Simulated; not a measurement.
**AgBr, response to strain**

Consider AgBr in the rock salt structure (space group Fm-3m, No. 225; a = 5.841 Å). Axes: x, y, z lie along the cube axes.

Strains are applied to the cell and any free atomic positions relax; under biaxial strain the out-of-plane vector relaxes too.

Calculations: PBE (plane waves to 420 eV, PAW, no spin-orbit coupling).

Notes on the quantities. energy relative to the base: free energy F.

```csv
case,energy relative to the base,smallest direct gap,gap character
base,0 meV/atom,2.44 eV,"indirect, L → Γ"
"biaxial strain −3.01 %, plane normal [001], relaxed out of plane",+8.1 meV/atom,2.41 eV,"indirect, N → Γ"
"biaxial strain −0.36 %, plane normal [001], relaxed out of plane",+0.1 meV/atom,2.43 eV,"indirect, N → Γ"
isotropic strain −0.36 %,+0.4 meV/atom,2.47 eV,"indirect, L → Γ"
isotropic strain +1.50 %,+5.7 meV/atom,2.31 eV,"indirect, L → Γ"
isotropic strain +2.89 %,+20 meV/atom,2.20 eV,"indirect, L → Γ"
uniaxial strain ε_yy = +1.39 %,…,…,"indirect, N → Γ"
tensor shear ε_xy = −0.92 %,+0.2 meV/atom,2.39 eV,"indirect, R → Γ"
tensor shear ε_xy = −0.71 %,+0.1 meV/atom,2.40 eV,"indirect, R → Γ"
tensor shear ε_xz = −1.00 %,+0.2 meV/atom,2.39 eV,"indirect, R → Γ"
```

Task: Complete the table.

Result: 
- uniaxial strain ε_yy = +1.39 %, energy relative to the base: +0.7 meV/atom
- uniaxial strain ε_yy = +1.39 %, smallest direct gap: 2.37 eV

Stability against distortions was not tested. k-point labels follow each cell's own Brillouin zone.

The program is a quantum-chemistry and plane-wave code.
